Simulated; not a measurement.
Subject: the energy of the reaction as written. Reaction: 2 S (Fddd) + Pt (fcc) → cell A. The sign is products less reactants.

Cell A: a layer of PtS2 (CdI2 type, P-3m1), 3 atoms, hexagonal cell of 3.58 Å (11.1 Å²), symmetry P-3m1 within 0.02 Å, 2.4 Å thick under 16 Å of vacuum, in-plane vectors held at the crystal's; planes from bottom to top: S | Pt | S; all atoms within 0.5 Å of the crystal's sites, in a cell too small to show a reconstruction; spin state with PBE: run without spin, k-point mesh 10×10×1.
```
CELL_PARAMETERS angstrom
      3.58319     0.00000     0.00000
     -1.79159     3.10313     0.00000
      0.00000     0.00000    18.05313
ATOMIC_POSITIONS crystal
  S  0.66667 0.33333 0.43251
  Pt 0.00000 0.00000 0.50000
  S  0.33333 0.66667 0.56749
```

Reference: S (Fddd), 32 atoms in the cell, k-point mesh 4×4×4 on the run's own vectors. Conventional cell: a = 10.3211 Å, b = 12.6924 Å, c = 24.3750 Å, α = β = γ = 90.00°.

Reference: Pt (fcc, Fm-3m), 1 atom in the cell, k-point mesh 26×26×26 on the run's own vectors. Conventional cell: a = 3.9302 Å, b = 3.9302 Å, c = 3.9302 Å, α = 90.00°, β = 90.00°, γ = 90.00°.

All numbers come from an electronic-structure code, plane waves with PAW, the program's default PAW set, cutoff 500 eV. The structures are at rest with PBE+D3(BJ), within the held lattices; other levels are single points on them. Neutral cells; Fermi-Dirac smearing of at most 0.10 eV in the solids, energies taken to zero width. The lattices are those relaxed with PBE+D3(BJ), so at other levels the solids can be strained, which adds to the spread. Larger cells are relaxed from a start prepared with the learned potential CHGNet, on a coarser mesh till forces fall under 0.03 eV/Å, which some starts already meet. A dispersion term (D3(BJ), or D4 for r2SCAN) was computed beside these levels and is taken off wherever the name lacks it. Static lattices, no vibrational contributions. Cells are local rest points, mostly with their start's symmetry. The runs are scalar-relativistic, without spin-orbit coupling.

Problem. Estimate the value that r2SCAN returns for this input.

Solution. -1.30 eV, for 2 S (Fddd) + Pt (fcc) → cell A.

Problem. What do the other levels give, and how wide is the spread?

Solution. 
```json
[
 {"Functional": "r2SCAN+D4", "value (eV)": "-1.12", "less r2SCAN": "0.18"}
]
```

The levels shown span 0.18 eV, from r2SCAN (-1.30) to r2SCAN+D4 (-1.12).
